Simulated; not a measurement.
The reference is WSi₂ (space group I4/mmm, No. 139).

```
CELL_PARAMETERS angstrom
     -1.60615     1.60615     3.90288
      1.60615    -1.60615     3.90288
      1.60615     1.60615    -3.90288
ATOMIC_POSITIONS crystal
  W  0.00000 0.00000 0.00000
  Si 0.33486 0.33486 0.00000
  Si 0.66514 0.66514 0.00000
```

The values are results of r2SCAN/PAW, spin-orbit coupling left out, earlier PAW set, not measurements.

One change was made to it. Results:

```
quantity                base    after
-------------------  -------  -------
c/a ratio              2.430    2.760
lattice parameter a  3.212 Å  3.199 Å
band gap                zero     zero
```

Name the change that was made.
A) Si → C
B) Si → Os
C) Si → Co

B, Si → Os. For comparison, the lattice parameter a in the other runs: Si → Co gives 3.043 Å; Si → C gives 3.035 Å.

The magnetic state is the one reached from the starting moments; the real material's order can differ, and small cells can't hold many antiferromagnetic ones. Whether these cells are dynamically stable was not tested. As relaxed here, Os2W, Co2W and WC2 are hypothetical phases, not in the database extracts checked. Spin-polarised in the final run: Co2W; the other runs are not. WC2 changed shape or symmetry markedly on relaxing and may have left the parent's structure type.
